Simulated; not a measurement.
## Polytypes of GaN

Each stacking of close-packed layers was relaxed in full (another structure type may lie lower); h and c name layers with hexagonal and cubic neighbours, and n counts the layers along c. The k-point meshes leave errors of the order of half a meV per atom in these differences.

Method: PBE (plane waves to 420 eV, PAW). No spin–orbit coupling; PBE gaps are too small against experiment.

| polytype (h, c layers) | hexagonality (%) | space group | a (Å) | c/(n a) | E − E(3C), PBE (meV/atom) | PBE gap (eV) | HSE06 gap (eV) |
|---|---|---|---|---|---|---|---|
| 7H (hcccchc) | 29 | P3m1 | 3.217 | 0.8160 | -1.6 | – | – |
| 15R (hcchc) | 40 | R3m | 3.217 | 0.8158 | -2.3 | – | – |
| 10H (hccccchhch) | 40 | P3m1 | 3.217 | 0.8158 | -2.2 | – | – |
| 10H (hccchhhccc) | 40 | P3m1 | 3.217 | 0.8158 | -2.2 | – | – |
| 24R (hccchhch) | 50 | R3m | 3.217 | 0.8156 | -2.7 | – | – |
| 9R (hch) | 67 | R3m | 3.218 | 0.8153 | -3.7 | 1.65 | – |
| 15R (hchhh) | 80 | R3m | 3.218 | 0.8150 | ? | – | – |

**Question.** What belongs in the gaps?

**Answer.** 
- 15R (hchhh), E − E(3C), PBE (meV/atom): -4.3
